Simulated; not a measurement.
A constructed model of the (0001) surface of hcp Os, a pseudomorphic layer of Ir in the host's stacking (bottom of the slab: a bare face, its two planes held)

Level of theory: PBE (plane waves to 420 eV, PAW).

Slab: 7 atoms, 13.4 Å thick at the start; k 16x16x1, smearing 0.1 eV, dipole-corrected; 2 atoms held, the rest relaxed; held to the start's symmetry, so lower structures may exist; no spin, no spin-orbit, no U. It is one candidate, not shown to be the stable structure of the face.

```
Property                                                 Value
-----------------------------  -------------------------------
work function of the top face                          5.41 eV
cost                           around 2.8 core-minutes (rough)
```
